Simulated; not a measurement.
We consider 1T (CdI2-type) PtTe₂, described by r²SCAN-D4 (PAW).

Input file:

Input:
```yaml
crystal:
  lattice:
    - [2.0218793884, -3.5019978275, 0.0]
    - [2.0218793884, 3.5019978275, 0.0]
    - [0.0, 0.0, 5.3174968685]
  atoms:
    - { symbol: Te, position: [0.3333333333, 0.6666666667, 0.2559978319] }
    - { symbol: Te, position: [0.6666666667, 0.3333333333, 0.7440021681] }
    - { symbol: Pt, position: [0.0, 0.0, 0.0] }
basis:
  ecutwfc: 560
  ecutrho_ratio: 4
  xc_grid: 3
kpoints:
  mp_grid: { grid: [18, 18, 12] }
hamiltonian:
  xc: r2scan
  dispersion: d4
  pseudopotentials: { kind: paw }
scf:
  occupations: { method: fermi_dirac, width: 0.05 }
  convergence: { dr2_threshold: 0.0000000003 }
output:
  forces: true
  stress: true
  eigenvalues: true
```

Excerpt of the program's output:

```
Crystal: 3 atoms, lattice volume = 75.302 Å³
Basis set: ecut = 560 eV, 2235 PW (Γ), exchange–correlation on 96×96×135 points (27 copies of the dense FFT grid, shifted against one another)
Bands: 30, of which v1, the nominal top of the filled ones, is band 25 counted from 1 (24 counted from 0)
Symmetry: 12 space group operations
Space group: P-3m1 (ITA 164), of the structure as read, at distance tolerance 4.2e-5 Å
k-points: 394 of 3888
Functional: x = r2scan, c = r2scan; τ floored in thin density (d = 2e-4 eV/Å³)
SCF iter   1: F=—  HF=-26528.275264 eV  |F-HF|=—  |Δ(HF+E_count)|=         —  Δρ=6.06e-3  dr2=3.88e-2  dr2_τ=3.36e-2
SCF iter   2: F=—  HF=-26528.301057 eV  |F-HF|=—  |Δ(HF+E_count)|=   2.58e-2  Δρ=3.11e-3  dr2=1.01e-2  dr2_τ=3.60e-3
  ...
SCF iter   7: F=—  HF=-26528.299571 eV  |F-HF|=—  |Δ(HF+E_count)|=   5.34e-8  Δρ=2.63e-6  dr2=3.78e-9  dr2_τ=2.05e-10
SCF iter   8: F=-26528.299571 eV  HF=-26528.299571 eV  |F-HF|=1.27e-10  |Δ(HF+E_count)|=   1.57e-9  Δρ=4.44e-7  dr2=8.42e-11  dr2_τ=1.73e-11
SCF 1 converged in 8 iterations: F = -26528.299571 eV  dr2 = 8.42e-11
SCF converged after 8 iterations
Free energy (F): -26528.299571 eV
Internal energy: -26528.289678 eV  (E = F + TS)
E sigma→0 (E₀):  -26528.294625 eV
Fermi energy:    13.230408 eV
--- Forces (eV/Å), atoms counted from 1 ---
  atom   1  Te     0.00000000    -0.00000000     0.00115096
  atom   2  Te     0.00000000     0.00000000    -0.00115096
  atom   3  Pt     0.00000000     0.00000000     0.00000000
--- Stress (GPa, compression-positive) ---
        0.001188       0.000000      -0.000000
        0.000000       0.001188      -0.000000
       -0.000000      -0.000000       0.014427
  P = ⅓ Tr σ = 0.0056 GPa (0.056 kbar)
```

The PAW data were made under PBE.
